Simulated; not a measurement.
A structure of polar orthorhombic ZrO2 with two La and one O vacancy, 48 sites off equilibrium:

```yaml
crystal:
  lattice:
    - [10.64758, 0.00000, 0.00000]
    - [0.00000, 10.19590, 0.00000]
    - [0.00000, 0.00000, 5.12821]
  atoms:
    - { symbol: La, position: [0.26070, 0.37494, 0.26805] }
    - { symbol: Zr, position: [0.26322, 0.86626, 0.25758] }
    - { symbol: Zr, position: [0.76594, 0.36146, 0.25179] }
    - { symbol: Zr, position: [0.77353, 0.86974, 0.24852] }
    - { symbol: La, position: [0.50327, 0.37413, 0.77006] }
    - { symbol: Zr, position: [0.48052, 0.87066, 0.75863] }
    - { symbol: Zr, position: [0.98196, 0.36334, 0.75206] }
    - { symbol: Zr, position: [0.98510, 0.86776, 0.74922] }
    - { symbol: Zr, position: [0.23754, 0.13526, 0.76392] }
    - { symbol: Zr, position: [0.22791, 0.64136, 0.75239] }
    - { symbol: Zr, position: [0.73739, 0.12946, 0.76212] }
    - { symbol: Zr, position: [0.73513, 0.63663, 0.73992] }
    - { symbol: Zr, position: [0.01754, 0.13338, 0.25978] }
    - { symbol: Zr, position: [0.01275, 0.63701, 0.24624] }
    - { symbol: Zr, position: [0.51463, 0.12836, 0.26719] }
    - { symbol: Zr, position: [0.52516, 0.66345, 0.25203] }
    - { symbol: O, position: [0.44102, 0.94804, 0.14468] }
    - { symbol: O, position: [0.92741, 0.46614, 0.11470] }
    - { symbol: O, position: [0.93733, 0.96348, 0.11601] }
    - { symbol: O, position: [0.31246, 0.46979, 0.69050] }
    - { symbol: O, position: [0.30954, 0.95577, 0.64366] }
    - { symbol: O, position: [0.80972, 0.46119, 0.61838] }
    - { symbol: O, position: [0.81756, 0.96206, 0.61785] }
    - { symbol: O, position: [0.06707, 0.03282, 0.62220] }
    - { symbol: O, position: [0.06463, 0.53134, 0.60066] }
    - { symbol: O, position: [0.56431, 0.03651, 0.64002] }
    - { symbol: O, position: [0.57511, 0.55420, 0.56375] }
    - { symbol: O, position: [0.18990, 0.03898, 0.13714] }
    - { symbol: O, position: [0.17603, 0.55799, 0.10834] }
    - { symbol: O, position: [0.68506, 0.02939, 0.12320] }
    - { symbol: O, position: [0.65172, 0.52017, 0.07320] }
    - { symbol: O, position: [0.12407, 0.26316, 0.52043] }
    - { symbol: O, position: [0.12613, 0.77111, 0.49648] }
    - { symbol: O, position: [0.64295, 0.25753, 0.50410] }
    - { symbol: O, position: [0.63107, 0.78609, 0.49532] }
    - { symbol: O, position: [0.10948, 0.26383, 0.00233] }
    - { symbol: O, position: [0.11826, 0.78241, 0.00032] }
    - { symbol: O, position: [0.62939, 0.25528, 0.03182] }
    - { symbol: O, position: [0.62832, 0.77426, 0.99067] }
    - { symbol: O, position: [0.37704, 0.21844, 0.01933] }
    - { symbol: O, position: [0.37139, 0.72211, 0.00665] }
    - { symbol: O, position: [0.86886, 0.22781, 0.00949] }
    - { symbol: O, position: [0.86794, 0.72650, 0.00367] }
    - { symbol: O, position: [0.38006, 0.21400, 0.51748] }
    - { symbol: O, position: [0.38085, 0.73252, 0.50608] }
    - { symbol: O, position: [0.88227, 0.22833, 0.50665] }
    - { symbol: O, position: [0.87859, 0.72806, 0.50547] }
```

All values below come from PBE (plane waves to 420 eV, PAW). Scalar-relativistic, without spin–orbit coupling. Its k-point mesh 2×2×4, Fermi–Dirac width 0.01 eV.

**Question.** What forces act on the atoms (eV/Å, in the order given), and what is the pressure?

**Answer.** 
| atom | Fx | Fy | Fz |
|---|---|---|---|
| La1 | -0.266 | -0.286 | 0.143 |
| Zr2 | -0.032 | 0.167 | -0.003 |
| Zr3 | 0.191 | -0.042 | 0.013 |
| Zr4 | -0.091 | 0.213 | -0.139 |
| La5 | -0.017 | -0.336 | -0.040 |
| Zr6 | 0.003 | 0.191 | -0.125 |
| Zr7 | -0.110 | 0.110 | 0.002 |
| Zr8 | -0.024 | 0.113 | -0.024 |
| Zr9 | 0.105 | -0.121 | 0.004 |
| Zr10 | -0.023 | -0.101 | 0.103 |
| Zr11 | -0.045 | -0.223 | 0.048 |
| Zr12 | -0.076 | -0.018 | 0.145 |
| Zr13 | -0.006 | -0.199 | 0.020 |
| Zr14 | -0.008 | -0.071 | 0.101 |
| Zr15 | -0.012 | -0.235 | -0.029 |
| Zr16 | 0.549 | 0.701 | 0.393 |
| O17 | -0.164 | 0.227 | -0.031 |
| O18 | -0.105 | 0.026 | -0.005 |
| O19 | 0.006 | 0.097 | 0.071 |
| O20 | -0.148 | 0.370 | -0.009 |
| O21 | 0.136 | 0.157 | 0.018 |
| O22 | 0.077 | 0.121 | -0.096 |
| O23 | -0.010 | 0.152 | 0.018 |
| O24 | -0.005 | -0.125 | 0.016 |
| O25 | 0.028 | -0.019 | 0.034 |
| O26 | -0.037 | -0.179 | 0.068 |
| O27 | 0.007 | 0.169 | -0.443 |
| O28 | -0.014 | -0.102 | 0.042 |
| O29 | -0.046 | 0.095 | -0.048 |
| O30 | 0.052 | -0.190 | 0.035 |
| O31 | -0.185 | 0.125 | 0.123 |
| O32 | 0.061 | -0.010 | 0.008 |
| O33 | 0.053 | -0.060 | 0.037 |
| O34 | -0.031 | -0.031 | 0.010 |
| O35 | -0.042 | -0.287 | -0.175 |
| O36 | -0.040 | -0.079 | -0.010 |
| O37 | -0.053 | -0.010 | -0.106 |
| O38 | 0.057 | 0.084 | 0.097 |
| O39 | -0.181 | -0.181 | 0.012 |
| O40 | 0.073 | -0.085 | 0.041 |
| O41 | 0.067 | -0.234 | 0.039 |
| O42 | -0.095 | 0.080 | -0.067 |
| O43 | 0.021 | 0.049 | 0.000 |
| O44 | 0.052 | -0.011 | -0.115 |
| O45 | 0.055 | -0.150 | -0.089 |
| O46 | 0.164 | 0.157 | -0.035 |
| O47 | 0.107 | -0.021 | -0.056 |

Pressure: 6.42 GPa.
